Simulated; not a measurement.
Input:

Host crystal: rock-salt TiC, a metal or without a clear band gap (PBE).

End structure of Sc on the 1x1 (100) surface of rock-salt TiC (cut with top plane C + Ti), one in a 2x2 cell, started at the site 'hollow C-C-Ti-Ti':

```xyz
33
Lattice="6.1278 0.0000 0.0000 0.0000 6.1278 0.0000 0.0000 0.0000 25.5000" Properties=species:S:1:pos:R:3 pbc="T T T"
C      0.0000     0.0000     9.4610
C      0.0000     3.0639     9.4610
C      3.0639     0.0000     9.4610
C      3.0639     3.0639     9.4610
Ti     1.5320     1.5320     9.5815
Ti     1.5320     4.5959     9.5815
Ti     4.5959     1.5320     9.5815
Ti     4.5959     4.5959     9.5815
C      1.5320     1.5320    11.6665
C      1.5320     4.5959    11.6665
C      4.5959     1.5320    11.6665
C      4.5959     4.5959    11.6665
Ti     0.0000     0.0000    11.6842
Ti     0.0000     3.0639    11.6842
Ti     3.0639     0.0000    11.6842
Ti     3.0639     3.0639    11.6842
C      0.0000     0.0119    13.8728
C      0.0000     3.0520    13.8728
C      3.0639     0.0053    13.8197
C      3.0639     3.0586    13.8197
Ti     1.5270     1.5320    13.8039
Ti     1.5139     4.5959    13.7917
Ti     4.6009     1.5320    13.8039
Ti     4.6140     4.5959    13.7917
C      1.5864     1.5320    16.2848
C      1.5192     4.5959    16.0259
C      4.5414     1.5320    16.2848
C      4.6086     4.5959    16.0259
Ti     0.0000    -0.0193    15.9663
Ti     0.0000     3.0832    15.9663
Ti     3.0639    -0.0818    15.8397
Ti     3.0639     3.1457    15.8397
Sc     3.0639     1.5320    17.9455
```

Slab: 33 atoms, 6.6 Å thick at the start under the adsorbate (thin: gaps and levels are the slab's own); k 5x5x1, smearing 0.1 eV, dipole-corrected; 16 atoms held, the rest relaxed; held to the start's symmetry, so lower structures may exist; no spin, no spin-orbit, no U, no dispersion correction. At the end it is bonded to 2 C + 2 Ti. In PBE it is, or lies within 0.03 eV of, the lowest of the starts that converged.

A negative adsorption energy means that the adsorbate is more stable on the surface than in its reference.

**Question.** What is the computed change of the work function (PBE run with an electronic-structure code)?

**Answer.** -2.01 eV

**Question.** Predict the work function of the top face from PBE.

**Answer.** 2.44 eV

**Question.** What adsorption energy against an atom of hcp Sc does PBE give?

**Answer.** 0.98 eV

**Question.** What is the computed change of the step from the bottom to the top vacuum level, against the clean slab (PBE)?

**Answer.** -1.99 eV
